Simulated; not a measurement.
An input (plane-wave PAW DFT at the PBE level (420 eV), no SOC):

Input:
```yaml
crystal:
  lattice:
    - [4.512972199, 0, 0]
    - [0, 4.512972199, 0]
    - [2.2564860995, -2.2564860995, 3.0517339287]
  atoms:
    - { symbol: Cd, position: [0, 0, 0] }
    - { symbol: Se, position: [0.75, 0.75, 0.5] }
basis: { ecutwfc: 420, ecutrho_ratio: 4, xc_grid: 2, fft_grid_basis: typed }
kpoints: { mp_grid: { grid: [9, 9, 9] } }
hamiltonian:
  xc: pbe
  dispersion: none
  pseudopotentials: { kind: paw }
scf: { occupations: { method: fermi_dirac, width: 0.05 } }
relax: { f_tol: 0.005, max_steps: 50, cell: { stress_tol: 0.01, fix: [a, b, gamma] } }
output: { forces: true, stress: true }
checkpoint: { write: state.ck, write_every: 1000 }
```

Problem. Which symmetry and how many k-points will the program report, and about how many plane waves at Γ?

Solution. Space group I-4m2 (ITA 119) with 8 operations, k-points 75 of 729, and 1219 plane waves at Γ.

Problem. And the final pressure?

Solution. -0.77 GPa (compression positive).

The cells carry an imposed strain or load. No phonon test of stability was made. The cell was made from CdSe in the zinc blende structure (space group F-43m, No. 216) by this change: biaxial strain +3.00 %, plane normal [001], relaxed out of plane.
